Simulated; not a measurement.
Step by step: formation energy of the neutral V_O in BaSnO3 (cubic perovskite, Pm-3m)

Consider the formation energy of the neutral V_O in BaSnO3 (cubic perovskite, Pm-3m). Reaction: 8 BaSnO3 (cubic perovskite) → cell A + 1/2 O2 (gas).

A: a supercell of 40 sites of BaSnO3 (cubic perovskite, Pm-3m) with one empty O site amid 2 Sn; spin state with PBE: run without spin.

The program with PAW potentials; structures come from PBE relaxations, nuclei static, no net charge. The program runs with its PAW set soft_1. Other levels take these structures. The lattices are those relaxed with PBE, so at other levels the solids can be strained, which adds to the spread. Larger cells are relaxed from a start prepared with the learned potential CHGNet, on a coarser mesh till forces fall under 0.03 eV/Å, which some starts already meet. A dispersion term (D3(BJ), or D4 for r2SCAN) was computed beside these levels and is taken off wherever the name lacks it. Space groups of crystals are read within 0.01 Å. Spin-orbit coupling is left out. The highest filled level of cell A (10.83 eV) lies above the lowest empty one of the ideal host cell (10.17 eV), before any alignment of the potentials. The vacancy's two electrons thus probably fill conduction-band states rather than a level deep in the gap, and in so small a cell this band filling can shift the formation energy well away from that of an isolated vacancy. The value holds for the reservoirs listed; other chemical potentials shift it. Cell A has symmetry P4/mmm within 0.02 Å and got no random move, so less symmetric positions, which may lie lower, weren't tried. The ideal host is held by its symmetry.

Total energies of the cells in eV, at zero smearing width. They compare only within one column; the weights balance every element.

```
cell                       atoms  weight            PBE     PBE+D3(BJ)
-------------------------  -----  ------  -------------  -------------
A: BaSnO3:V_O                 39      +1  -108869.38190  -108878.58783
BaSnO3 (cubic perovskite)     40      −1  -109437.92544  -109447.33956
O2 (gas)                       2    +1/2    -1129.95062    -1129.95795
```

PBE: (-108869.38190) − (-109437.92544) + 1/2 × (-1129.95062) = 3.568 eV.

PBE+D3(BJ): (-108878.58783) − (-109447.33956) + 1/2 × (-1129.95795) = 3.773 eV.
